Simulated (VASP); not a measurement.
**CaF2: transverse stress against strain**

CaF2 (fluorite, Fm-3m, 12.673 Å³/atom and stress up to 0.19 GPa in the relaxed cell, cube axes along x, y and z) under an equal strain ε along x and y, with z held. LDA in VASP (plane waves, PAW), 600 eV, 10×10×10 Γ-centred mesh, Gaussian smearing 0.05 eV; ions are relaxed, or left where forces stay under 0.02 eV/Å, within the symmetry of each cell. Against the start cell, which lies near the measured one, the relaxed cell differs by -6.6 % in volume; the values below rest on it. Stress is positive for a compressed cell.

Here s stands for strain and y for stress zz.

```csv
strain (%),stress zz (GPa)
-3.00,?
-1.50,1.81
-1.00,1.10
-0.50,0.43
0.00,-0.19
0.50,-0.77
1.00,-1.31
1.50,-1.81
```

Task: Fit y against s with a straight line, and predict the withheld value at s = -3.00.

Result: Means: s 0, y -0.106. About the means, the sum of products is -8.4400 and the sum of squares of s is 7.0000; the slope is their ratio. Least squares gives y = -0.106 - 1.2057·s. Residuals (row less fit): 0.107, 0.000, -0.067, -0.084, -0.061, 0.002, 0.105; standard error 0.087 (degrees of freedom: 5). The slope gives the elastic constant 2C12 = 121 ± 3 GPa (± standard error of the fit, which holds the terms cut off). At the withheld row, y = -0.106 - 1.2057 × (-3.0) = 3.511 GPa. The calculation gives 4.23 GPa, 0.719 GPa above the prediction (11.9 % of the range of y in the table). The row lies outside the fitted rows, so this is an extrapolation. From the scatter of the fitted rows alone, a prediction at this place has a standard error of 0.135 GPa, so the miss is 5.3 times that.

A polynomial of degree 2 through the 12 other runs of the series gives 4.17 there, so most of the miss is curvature that the fit leaves out. Rows are the converged runs of the series near zero and its far end, less any whose ions stayed unrelaxed beside relaxed ones; series whose fitted rows scatter by over a few per cent of the range, as at a crossing or softening among them, aren't shown in this form. Most that stay on the fit to the last digits aren't either.
